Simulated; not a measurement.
Take AlAs in the zinc blende structure (space group F-43m, No. 216; a = 5.6743 Å) as the base.

Now apply this change: an isotropic linear strain of −1.79 %; the atoms relax in the strained cell.

Levels (PAW, earlier PAW set): PBEsol (420 eV, no spin-orbit coupling); r2SCAN (500 eV, scalar-relativistic without spin-orbit coupling).

The geometry is relaxed with PBEsol.

| Property | Value |
|---|---|
| PBEsol hole mass | 0.13, 0.46, 0.46 mₑ (at Γ) |
| PBEsol electron mass | 0.78 mₑ along k, 0.23 mₑ across (at X) |
| PBEsol band gap | 1.25 eV |

### Question
What does r2SCAN give at this geometry for the hole mass, electron mass and band gap?

### Answer
The hole mass (degenerate bands, along [100]) changes from 0.13, 0.46, 0.46 mₑ (at Γ) to 0.16, 0.46, 0.46 mₑ (at Γ); the electron mass changes from 0.78 mₑ along k, 0.23 mₑ across (at X) to 0.77 mₑ along k, 0.23 mₑ across (at X); the band gap increases by 0.48 eV to 1.73 eV.

Single points use the geometry relaxed with PBEsol. Effective masses come from finite differences of ±0.01 Å⁻¹. Along k means along the line from Γ to the band edge. Whether these cells are dynamically stable was not tested.
